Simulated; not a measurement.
Band offset of CdS/CdSe (001) on CdSe by the potential line-up, from a (001) superlattice of 6 double layers of CdS and 6 of CdSe (both in the zinc blende type), in-plane lattice that of CdSe strained by +3 %; the cell holds Cd12S6Se6 (CdS and CdSe held in this type, which need not be the stable form). Offsets are the edge of CdSe less that of CdS.

Methods: PBE (plane waves to 420 eV, PAW); r2SCAN (plane waves to 500 eV, PAW); HSE06 (plane waves to 420 eV, PAW). Geometries and values that name no level are of the first. Scalar-relativistic, without spin–orbit coupling; PBE gaps are too small against experiment. Its k-point mesh 5×5×1, Fermi–Dirac width 0.01 eV. HSE06 ran on meshes of its own (5×5×4, 5×5×3); its edges and gaps are taken over the mesh and over extra points off it, mostly where PBE has its edges.

| quantity (eV) | CdS | CdSe |
|---|---|---|
| valence edge over the bulk's mean potential (HSE06) | 0.305 | -0.210 |
| conduction edge over the same (HSE06) | 1.952 | 1.018 |

In the superlattice the mean electrostatic potential energy in CdSe lies +0.770 eV against that in CdS (PBE).

Work out the offsets and the type of alignment.

Valence: -0.210 − (0.305) + (+0.770) = +0.26 eV. Conduction: 1.018 − (1.952) + (+0.770) = -0.16 eV. The junction is type I (straddling).
